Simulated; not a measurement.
## SiH2 on the (111) surface of silicon (2x2 Si adatom at T4; a constructed slab, bottom: 4 H on 4 bottom sites), one in a cell of 52 Å², started at the site 'over Si at depth 1.3 Å'

Calculation: HSE06, at the PBE geometry (plane waves to 420 eV, PAW).

Slab: 40 atoms, 12.9 Å thick at the start with caps and adatoms under the adsorbate (thin: gaps and levels are the slab's own); k 3x3x1, smearing 0.01 eV, dipole-corrected; single point; no symmetry held, on the structure that PBE left; no spin, no spin-orbit, no U, no dispersion correction. At the end it is bonded to 2 Si. In PBE it is, or lies within 0.03 eV of, the lowest of the starts that converged; the order may differ at this level.

- energy of the end state, in which the adsorbate broke or entered a bond of the host, against SiH4(g) − H2(g) at the same level: -0.74 eV
- gap of the slab on its k-mesh: 1.01 eV
- highest filled level below the top vacuum level: 4.98 eV
- change of the step from the bottom to the top vacuum level, against the clean slab: -0.28 eV
- height of the binding atom over the mean of the host atoms within 0.3 Å of the top one: 0.735 Å
- caution: the clean host was not checked against rearrangement in a larger or rattled cell
- note: in the relaxation the adsorbate left its starting site by 0.6 Å
- cost: around 23 core-minutes (rough)

A negative adsorption energy means that the adsorbate is more stable on the surface than in its reference.
